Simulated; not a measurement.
Results of PBE-D3(BJ) (PAW) for ZrSiTe (P4/nmm, No. 129).

Numerical settings: plane-wave cutoff 520 eV, scalar-relativistic PAW data made under PBE.

Computed at the level's own relaxed cell.

Question: Give the computed lattice constant a and lattice parameter c.

Answer: 
lattice constant a: 3.693 Å
lattice parameter c: 9.107 Å

Spin–orbit coupling is not included.

Computed values are for the static lattice.

Cost on a shared machine: around 7 core-minutes (rough).
